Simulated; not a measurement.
Energy of SiS2 (space group No. 122) less that of SiS2 (space group No. 72), by level of theory

No measured value is used here.

Task: Put these levels in order of the energy of SiS2 (space group No. 122) less that of SiS2 (space group No. 72) that they give for SiS2, smallest first: LDA, PBE, PBE-D4, r²SCAN-D4.

Result: LDA (-14 meV/atom), PBE-D4 (-7 meV/atom), r²SCAN-D4 (4 meV/atom), PBE (51 meV/atom)

LDA, PBE-D4, PBE, r²SCAN-D4: the relaxation could not lower the start's symmetry, so the cell can be a saddle point above a distorted one. Each level is taken at its own relaxed cell. The program's density-functional and Hartree–Fock values are scalar-relativistic unless marked +SOC, with PAW data made under PBE.
